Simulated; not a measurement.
Step by step: energy of one form of CsPbBr3 over another

Subject: the energy of one form of CsPbBr3 over another. The value is E(A) − E(B), in meV per atom.

A: CsPbBr3 (Pnma), 20 atoms in the cell.
```
CELL_PARAMETERS angstrom
      0.00000     0.00000     8.26717
      8.52890     0.00000     0.00000
      0.00000    11.89375     0.00000
ATOMIC_POSITIONS crystal
  Pb 0.00000 0.00000 0.50000
  Pb 0.50000 0.50000 0.50000
  Pb 0.50000 0.50000 0.00000
  Pb 0.00000 0.00000 0.00000
  Cs 0.01653 0.55760 0.25000
  Cs 0.51653 0.94240 0.75000
  Cs 0.48347 0.05760 0.25000
  Cs 0.98347 0.44240 0.75000
  Br 0.20472 0.29281 0.46136
  Br 0.70472 0.20719 0.53864
  Br 0.29528 0.79281 0.03864
  Br 0.79528 0.70719 0.96136
  Br 0.79528 0.70719 0.53864
  Br 0.29528 0.79281 0.46136
  Br 0.70472 0.20719 0.96136
  Br 0.20472 0.29281 0.03864
  Br 0.07517 0.01472 0.75000
  Br 0.57517 0.48528 0.25000
  Br 0.42483 0.51472 0.75000
  Br 0.92483 0.98528 0.25000
```

B: CsPbBr3 (cubic perovskite, Pm-3m), 5 atoms in the cell. Conventional cell: a = b = c = 6.001 Å, α = β = γ = 90.00°. Symmetry holds its atoms at the ideal sites: this static cell is a saddle, unstable to tilts of the octahedra, while the real cubic phase, found when hot, is an average over tilted ones.

Setting: static, neutral cells (PAW) whose structures rest at the PBE level. The program runs with its PAW set soft_1. Other levels take these structures. The lattices are those relaxed with PBE, so at other levels the solids can be strained, which adds to the spread. Larger cells are relaxed from a start prepared with the learned potential CHGNet, on a coarser mesh till forces fall under 0.03 eV/Å, which some starts already meet. A dispersion term (D3(BJ), or D4 for r2SCAN) was computed beside these levels and is taken off wherever the name lacks it. Space groups of crystals are read within 0.01 Å. Spin-orbit coupling is left out.

Total energies of the cells in eV, at zero smearing width. They compare only within one column; the weights balance every element.

```tsv
cell	atoms	weight	PBE	PBEsol
A: CsPbBr3 (Pnma)	20	+1	-103743.85619	-102235.65752
B: CsPbBr3 (cubic perovskite)	5	−4	-25935.87809	-25558.81255
```

PBE: (-103743.85619) − 4 × (-25935.87809) = -0.344 eV; dividing by 20 atoms gives -17 meV/atom.

PBEsol: (-102235.65752) − 4 × (-25558.81255) = -0.407 eV; dividing by 20 atoms gives -20 meV/atom.

What follows from the PBE value: Against the thermal energy at 300 K, k_BT = 25.9 meV, the difference of 17.2 meV per atom is 0.66 k_BT. To turn the order at 1000 K, where k_BT = 86.2 meV, the higher one would need 0.20 k_B per atom more entropy. This is only a scale, as CsPbBr3 melts below that temperature.
